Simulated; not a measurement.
Reference: InP (F-43m), r2SCAN with spin-orbit coupling, rigid bands (plane waves, PAW); axes and stresses refer to this cell.

```
CELL_PARAMETERS angstrom
      0.00000     2.95361     2.95361
      2.95361     0.00000     2.95361
      2.95361     2.95361     0.00000
ATOMIC_POSITIONS crystal
  In 0.00000 0.00000 0.00000
  P  0.25000 0.25000 0.25000
```

The Seebeck coefficient, n-type 1e19 cm⁻³ comes out as -56 μV/K and the Seebeck coefficient, p-type 1e19 cm⁻³ comes out as 322 μV/K. The hole conductivity mass is 0.57 mₑ.

```csv
Change,"Seebeck coefficient, n-type 1e19 cm⁻³","Seebeck coefficient, p-type 1e19 cm⁻³",hole conductivity mass
biaxial stress xx = yy = 2 GPa (compression positive),-59 μV/K,282 μV/K,?
hydrostatic pressure -2 GPa,-50 μV/K,?,?
hydrostatic pressure 2 GPa,-61 μV/K,319 μV/K,0.55 mₑ
uniaxial stress along [110] of 2 GPa (compression positive),-57 μV/K,240 μV/K,0.32 mₑ
uniaxial stress along [111] of -1 GPa (compression positive),-55 μV/K,307 μV/K,0.53 mₑ
uniaxial stress zz = -2 GPa (compression positive),-54 μV/K,286 μV/K,?
```

Some entries are withheld; supply them.


- biaxial stress xx = yy = 2 GPa (compression positive), hole conductivity mass: 0.42 mₑ
- hydrostatic pressure -2 GPa, Seebeck coefficient, p-type 1e19 cm⁻³: 325 μV/K
- hydrostatic pressure -2 GPa, hole conductivity mass: 0.59 mₑ
- uniaxial stress zz = -2 GPa (compression positive), hole conductivity mass: 0.44 mₑ

Masses are for dilute carriers at 300 K, harmonic means over directions unless an axis is named. Seebeck coefficients are for the stated density at 300 K, with one relaxation time for all states and whether or not that doping can be reached. Stresses and pressures are the targets of the relaxation.  The structure type is held under load, also where the real crystal would transform.
